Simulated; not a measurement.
We consider cubic perovskite RbCaF3 (cubic form, which distorts at low temperature), described by BLYP (PAW).

Run with plane-wave cutoff 520 eV, 8×8×8 k mesh, Fermi–Dirac smearing 0.01 eV, scalar-relativistic PAW data made under PBE.

Properties against volume:

```tsv
V (Å³/atom)	P (GPa)	direct gap at Γ (eV)	smallest gap on the k mesh (eV)
17.700	3.25	6.817	6.687
18.076	2.04	6.713	6.574
18.453	0.96	6.613	6.465
18.830	0.00	6.516	6.361
19.206	-0.86	6.422	6.262
19.583	-1.63	6.332	6.167
19.959	-2.32	6.244	6.075
```

The fundamental gap (6.36 eV at the equilibrium volume, with added k points) lies elsewhere than Γ–Γ.

Note: the relaxation could not lower the start's symmetry, so the cell can be a saddle point above a distorted one; the volume lies 7 % above that of the published cell.

Spin–orbit coupling is not included.

The program is a code for electronic structure.
